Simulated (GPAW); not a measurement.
## Several settings converged on the (110) slab of InAs (cut from a parent of space group no. 216; 8 atoms in the cell)

```
CELL_PARAMETERS angstrom
      6.04182     0.00000     0.00000
      0.00000     4.27221     0.00000
      0.00000     0.00000    20.40828
ATOMIC_POSITIONS crystal
  As 0.25000 0.25000 0.34300
  As 0.75000 0.75000 0.44767
  As 0.25000 0.25000 0.55233
  As 0.75000 0.75000 0.65700
  In 0.00000 0.25000 0.44767
  In 0.50000 0.75000 0.34300
  In 0.00000 0.25000 0.65700
  In 0.50000 0.75000 0.55233
```

Base method: LDA (Perdew-Wang 92), GPAW PAW datasets LDA (gpaw-data 1.0.1) (plane waves; GPAW).

Base settings: mode = pw; ecut = 600 eV; xc = LDA; kpts = 2 3 1; mesh shift (steps) = 0 0 0; occupations.name = fermi-dirac; occupations.width = 0.05 eV; nbands = -14; convergence.forces = 0.001 eV/Å; symmetry.symmorphic = false.

The count of work is k-points × plane waves × bands × iterations; it is no time. Core times come from one kind of shared machine, to one figure; runs under 30 s give none.

**The vacuum**

In this ladder: nbands = -6; convergence.bands = -4.

The mesh stays at the base's, so the ladder's end is converged at best in this setting alone.

Only quantities that move along the ladder and can be compared are tabulated; the gap is left out on so coarse a mesh.

```csv
vacuum between outermost atoms (Å),free energy less the last step's (meV/atom),largest difference of a force vector from the last step's (eV/Å),count of work / last,core time / last (rough)
3.0,-122.92,1.641,0.32,0.4
4.0,-14.09,0.403,0.33,0.3
5.0,1.94,0.080,0.39,0.5
7.0,0.47,0.012,0.40,0.4
10.0,0.04,0.003,0.49,0.6
14.0,0.02,0.001,0.56,0.5
20.0,0.01,0.001,0.73,0.6
30.0,0.00,0.000,1.0,1
```

Smallest vacuum between outermost atoms (Å) that holds the free energy within 1 meV/atom of the last step, with all finer ones: 7.0, at 0.40 of the last step's count of work and about 0.4 of the last step's time; the step before is off by 1.9 meV/atom.

Smallest vacuum between outermost atoms (Å) that holds the forces within 0.02 eV/Å of the last step, with all finer ones: 7.0, at 0.40 of the last step's count of work and about 0.4 of the last step's time; the step before is off by 0.080 eV/Å.

**The k-point mesh**

Moved along: nbands, convergence.bands.

Only quantities that move along the ladder and can be compared are tabulated.

| kpts | free energy less the last step's (meV/atom) | largest difference of a force vector from the last step's (eV/Å) | count of work / last | core time / last (rough) |
|---|---|---|---|---|
| 1 2 1 | 125.75 | 0.520 | 0.10 | 0.1 |
| 2 3 1 | 37.11 | 0.055 | 0.21 | 0.2 |
| 3 4 1 | 11.94 | 0.029 | 0.31 | 0.3 |
| 4 6 1 | 1.16 | 0.010 | 0.68 | 0.7 |
| 5 7 1 | 0.38 | 0.006 | 0.62 | 0.6 |
| 7 9 1 | 0.00 | 0.000 | 1.0 | 1 |

Coarsest kpts that holds the free energy within 5 meV/atom of the last step, with all finer ones: 4 6 1; the step before is off by 12 meV/atom.

Coarsest kpts that holds the forces within 0.02 eV/Å of the last step, with all finer ones: 4 6 1; the step before is off by 0.029 eV/Å.

**The plane-wave cutoff**

Moved along: nbands, convergence.bands.

The mesh stays at the base's, so the ladder's end is converged at best in this setting alone.

Only quantities that move along the ladder and can be compared are tabulated; the gap is left out on so coarse a mesh.

```tsv
ecut	free energy less the last step's (meV/atom)	largest difference of a force vector from the last step's (eV/Å)	count of work / last	core time / last (rough)
300 eV	268.38	0.007	0.13	–
360 eV	144.12	0.002	0.16	0.2
420 eV	53.78	0.004	0.21	0.2
510 eV	7.17	0.010	0.26	0.2
600 eV	0.84	0.007	0.42	0.5
720 eV	0.47	0.002	0.46	0.5
1200 eV	0.00	0.000	1.0	1
```

Coarsest ecut that holds the forces within 0.005 eV/Å of the last step, with all finer ones: 720 eV; the step before is off by 0.007 eV/Å.

Coarsest ecut that holds the free energy within 5 meV/atom of the last step, with all finer ones: 600 eV, at 0.42 of the last step's count of work; the step before is off by 7.2 meV/atom.

On the base run: the starting cell has typed, rounded lattice constants, without a prior relaxation at this level. The slab is cut from that crystal, and its faces are unrelaxed. Its lattice was rescaled by up to half a per cent. Spin polarisation is off, though cut faces can carry moments. In the base run, forces exceed 1 eV/Å.
